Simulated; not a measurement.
Lattice parameter c of TiH2 (I4/mmm, No. 139; start mp-24726; the tetragonally distorted fluorite form that TiH2 takes on cooling from the cubic phase) at several levels of theory

No measured value is used here.

```tsv
level (code)	value (Å)
LDA	4.114
PBE	…
PBEsol	4.150
PBE-D3(BJ)	4.121
PBE-D4	4.170
```

Q: Complete the blanks.

A: 
- PBE, value (Å): 4.218

LDA, PBE, PBEsol, PBE-D3(BJ), PBE-D4: the relaxation could not lower the start's symmetry, so the cell can be a saddle point above a distorted one. The program's density-functional and Hartree–Fock values are scalar-relativistic unless marked +SOC, with PAW data made under PBE.

A start named mp-… is a Materials Project structure.
